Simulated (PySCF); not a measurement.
PySCF 2.14.0, WB97X/def2-svp: C[Si@@H](CN)O[SiH3], 17 atoms. The geometry is a generated start, not checked to be a minimum at this level.

```yaml
task: energy
method: wb97x
basis: def2-svp
mol.max_memory: 7000 MB
mf.init_guess: minao (default)
mf.DIIS: CDIIS (default)
mf.diis_space: 8 (default)
mf.conv_tol: 1e-09 (default)
mf.grids.level: 3 (default)
basis functions (reference run): 147
grid points (reference run): 202472
```

```xyz
17

C      0.4314    -2.2448     1.0443
Si     0.2711    -0.4355     0.6302
C      1.0755    -0.1009    -1.0526
N      1.0766     1.3286    -1.3795
O     -1.3104     0.0726     0.7134
Si    -2.2232     1.3939     0.3082
H      1.4803    -2.5560     1.0345
H     -0.1116    -2.8603     0.3208
H      0.0259    -2.4538     2.0387
H      1.0394     0.3270     1.6495
H      2.1045    -0.4744    -1.0477
H      0.5228    -0.6451    -1.8249
H      1.4942     1.4636    -2.3005
H      1.6761     1.8347    -0.7255
H     -2.4320     1.4370    -1.1599
H     -3.5508     1.2769     0.9607
H     -1.5700     2.6364     0.7904
```

The reference run uses exact four-centre integrals. Each setting ran once; only counts and results are compared.

Settings tried, all else as in the reference:
- density fitting, auxbasis = autoaux
- density fitting, auxbasis = def2-universal-jfit
- density fitting
- COSX exchange (sgx_fit, pjs) with fitted J, mf.with_df.grids_level_i = 1, mf.with_df.grids_level_f = 4
- COSX exchange (sgx_fit, pjs) with fitted J, mf.with_df.grids_level_i = 1, mf.with_df.grids_level_f = 3
- density fitting of J alone, exact K
- COSX exchange (sgx_fit, pjs) with fitted J, mf.with_df.grids_level_i = 1, mf.with_df.grids_level_f = 1
- COSX exchange (sgx_fit, pjs) with fitted J, mf.with_df.grids_level_i = 1, mf.with_df.grids_level_f = 2 (default)

Task: Which of these stay within 1.0 meV/atom in energy of the reference run?

Result: Within it: density fitting, auxbasis = autoaux; density fitting; COSX exchange (sgx_fit, pjs) with fitted J, mf.with_df.grids_level_i = 1, mf.with_df.grids_level_f = 1; COSX exchange (sgx_fit, pjs) with fitted J, mf.with_df.grids_level_i = 1, mf.with_df.grids_level_f = 2 (default); COSX exchange (sgx_fit, pjs) with fitted J, mf.with_df.grids_level_i = 1, mf.with_df.grids_level_f = 3; COSX exchange (sgx_fit, pjs) with fitted J, mf.with_df.grids_level_i = 1, mf.with_df.grids_level_f = 4; density fitting of J alone, exact K. Outside: density fitting, auxbasis = def2-universal-jfit.

```json
[
 {"setting": "density fitting, auxbasis = autoaux", "energy against the reference": "−0.058 meV/atom"},
 {"setting": "density fitting", "energy against the reference": "−0.23 meV/atom"},
 {"setting": "COSX exchange (sgx_fit, pjs) with fitted J, mf.with_df.grids_level_i = 1, mf.with_df.grids_level_f = 1", "energy against the reference": "−0.29 meV/atom"},
 {"setting": "COSX exchange (sgx_fit, pjs) with fitted J, mf.with_df.grids_level_i = 1, mf.with_df.grids_level_f = 2 (default)", "energy against the reference": "−0.29 meV/atom"},
 {"setting": "COSX exchange (sgx_fit, pjs) with fitted J, mf.with_df.grids_level_i = 1, mf.with_df.grids_level_f = 3", "energy against the reference": "−0.30 meV/atom"},
 {"setting": "COSX exchange (sgx_fit, pjs) with fitted J, mf.with_df.grids_level_i = 1, mf.with_df.grids_level_f = 4", "energy against the reference": "−0.30 meV/atom"},
 {"setting": "density fitting of J alone, exact K", "energy against the reference": "−0.31 meV/atom"},
 {"setting": "density fitting, auxbasis = def2-universal-jfit", "energy against the reference": "+840 meV/atom"}
]
```

Total energies are compared; such shifts often cancel in part in energy differences. sgx_fit (COSX, pjs=True) fits J as well, so its difference is the sum of the grid's shift in exchange and the fit's in Coulomb. def2-universal-jfit is made for Coulomb alone and misses functions that exchange needs. Also tried and not ranked: density fitting, auxbasis = def2-universal-jkfit (same energy as a listed run). The tolerance is a choice made for this comparison.
